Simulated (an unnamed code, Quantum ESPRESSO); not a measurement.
A Quantum ESPRESSO input for a self-consistent single point of Li3Mg (Pm-3m, 4 atoms in the cell) (DFT, PBEsol, plane waves, GBRV 1.5 ultrasoft (PBESOL) pseudopotentials):

```fortran
&CONTROL
    calculation = 'scf',
    prefix = 'li3mg',
    outdir = './tmp',
    pseudo_dir = './',
    tprnfor = .true.,
    tstress = .true.,
/
&SYSTEM
    ibrav = 0,
    nat = 4,
    ntyp = 2,
    ecutwfc = 40,
    ecutrho = 200,
    occupations = 'smearing',
    smearing = 'gauss',
    degauss = 0.0073499,
/
&ELECTRONS
    conv_thr = 1.0d-10,
    mixing_beta = 0.7,
/
ATOMIC_SPECIES
Li     6.9400  li_pbesol_v1.4.uspp.F.UPF
Mg    24.3050  mg_pbesol_v1.4.uspp.F.UPF
CELL_PARAMETERS {angstrom}
   4.3043010000     0.0000000000     0.0000000000
   0.0000000000     4.3043010000     0.0000000000
   0.0000000000     0.0000000000     4.3043010000
ATOMIC_POSITIONS {crystal}
Li    0.5000000000    0.5000000000    0.0000000000
Li    0.0000000000    0.5000000000    0.5000000000
Li    0.5000000000    0.0000000000    0.5000000000
Mg    0.0000000000    0.0000000000    0.0000000000
K_POINTS {automatic}
10 10 10  0 0 0
```

**Question.** Give the unnamed-code input for the same structure, mesh, smearing and functional.

**Answer.** One input that does it (others would too):

Unnamed-code input:
```yaml
# Li3Mg
crystal:
  lattice:
    - [4.30430100, 0.00000000, 0.00000000]
    - [0.00000000, 4.30430100, 0.00000000]
    - [0.00000000, 0.00000000, 4.30430100]
  atoms:
    - { symbol: Li, position_ang: [2.15215050, 2.15215050, 0.00000000] }
    - { symbol: Li, position_ang: [0.00000000, 2.15215050, 2.15215050] }
    - { symbol: Li, position_ang: [2.15215050, 0.00000000, 2.15215050] }
    - { symbol: Mg, position_ang: [0.00000000, 0.00000000, 0.00000000] }
basis:
  ecutwfc: 30.9 Ry
kpoints:
  mp_grid:
    grid: [10, 10, 10]
hamiltonian:
  xc: pbesol
  pseudopotentials:
    paw: { folder: ./paw }
    kind: paw
scf:
  occupations:
    method: gaussian
    width: 0.0073 Ry
output:
  forces: true
  eigenvalues: true
  stress: true
```

Basis settings and potentials, where a program has them, do not carry over. This input uses DFT, PBEsol, plane waves, PAW files made with PBE. The width in Ry is rounded to four decimals. Both were run: pressure 0.07 GPa in Quantum ESPRESSO and 0.06 in the unnamed code. The unnamed code's pressure is the one without its finite-basis correction.

On Quantum ESPRESSO: the starting cell comes from a database of computed structures (which also holds hypothetical and non-ambient phases and stackings), without a prior relaxation at this level. Its lattice was rescaled by a random factor within 2.5 % of one.

On the unnamed code: the starting cell comes from a database of computed structures (which also holds hypothetical and non-ambient phases and stackings), without a prior relaxation at this level. Its lattice was rescaled by a random factor within 2.5 % of one.
